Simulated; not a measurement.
Starting structure for H2O on monolayer 1H MoS2, one in a 3x3 cell, started at the site 'hollow S-S-S'.

Host crystal: monolayer 1H MoS2, with a band gap (PBE, scalar-relativistic without spin-orbit coupling).

```
CELL_PARAMETERS angstrom
      9.55396     0.00000     0.00000
     -4.77698     8.27397     0.00000
      0.00000     0.00000    22.50000
ATOMIC_POSITIONS crystal
  Mo 0.11111 0.22222 0.50000
  Mo 0.11111 0.55556 0.50000
  Mo 0.11111 0.88889 0.50000
  Mo 0.44444 0.22222 0.50000
  Mo 0.44444 0.55556 0.50000
  Mo 0.44444 0.88889 0.50000
  Mo 0.77778 0.22222 0.50000
  Mo 0.77778 0.55556 0.50000
  Mo 0.77778 0.88889 0.50000
  S  0.22222 0.11111 0.56945
  S  0.22222 0.44444 0.56945
  S  0.22222 0.77778 0.56945
  S  0.55556 0.11111 0.56945
  S  0.55556 0.44444 0.56945
  S  0.55556 0.77778 0.56945
  S  0.88889 0.11111 0.56945
  S  0.88889 0.44444 0.56945
  S  0.88889 0.77778 0.56945
  S  0.22222 0.11111 0.43055
  S  0.22222 0.44444 0.43055
  S  0.22222 0.77778 0.43055
  S  0.55556 0.11111 0.43055
  S  0.55556 0.44444 0.43055
  S  0.55556 0.77778 0.43055
  S  0.88889 0.11111 0.43055
  S  0.88889 0.44444 0.43055
  S  0.88889 0.77778 0.43055
  O  0.00000 0.00000 0.61745
  H  0.10933 0.09306 0.62412
  H  0.01627 0.90694 0.62412
```

Level of theory: PBE (plane waves to 420 eV, PAW).

Model: 30-atom slab, 2x2x1 mesh, Fermi-Dirac 0.01 eV, dipole correction, 1 atoms held, the rest relaxed; no symmetry held; no spin, no spin-orbit, no U, no dispersion correction. Held atoms (counted from 1): 5.

Which atoms move most when this structure relaxes, how far, and what energy is gained?

the energy falls by 4.62 eV. At the end no host atom lies within bonding distance. In PBE it is, or lies within 0.03 eV of, the lowest of the starts that converged. Moves over a fifth of the largest (Å, atoms counted from 1):

| atom | Δx | Δy | Δz |
|---|---|---|---|
| H30 | -0.19 | 0.16 | 2.40 |
| O28 | 0.14 | 0.22 | 2.15 |
| H29 | 0.26 | -0.33 | 1.39 |

Path of the relaxation:

| step | E − E_final (eV) | largest force component (eV/Å) |
|---|---|---|
| 1 | 4.624 | 6.179 |
| 5 | 0.775 | 0.886 |
| 9 | 0.063 | 0.121 |
| 13 | 0.008 | 0.014 |
| 17 | 0.006 | 0.022 |
| 22 | 0.004 | 0.144 |
| 26 | 0.002 | 0.056 |
| 30 | 0.000 | 0.009 |
